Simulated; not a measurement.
Functionals compared on the (110) surface of zinc-blende MgTe (a metastable polymorph) in its 1x1 cell (cut with top plane Mg + Te, bottom plane Mg + Te), outermost plane spacing 2.30 Å in the ideal cut, in the program (plane waves, PAW). The structure was relaxed with PBE; the other rows are single points on it, each with its references at the same level. Cutoff 420 eV (500 eV for r2SCAN). HSE06 used the coarser mesh 4x3x1.

Slab: 12 atoms, Mg6Te6, 11.5 Å thick at the start; k 6x4x1, smearing 0.025 eV, dipole-corrected; all atoms relaxed; held to the start's symmetry, so lower structures may exist; no spin, no spin-orbit, no U. These notes are the PBE run's.

A dash marks a value that is undefined for that row or was read on another mesh.

```tsv
functional	surface energy (J/m²)	ionisation potential (eV)	gap of the slab on its k-mesh (eV)	highest filled level below the top vacuum level (eV)	rough cost of the single point
PBE	0.31	6.05	2.47	5.83	–
LDA	0.41	6.23	2.29	6.02	around 50 core-seconds (rough)
PBEsol	0.36	6.07	2.39	5.86	about 50 core-seconds (a rough figure)
RPBE	0.25	6.00	2.61	5.77	around 50 core-seconds (rough)
r2SCAN	0.38	6.39	3.10	6.15	roughly 100 core-seconds
HSE06	0.34	6.63	–	–	around 11 core-minutes (rough)
```

The program is a first-principles code.
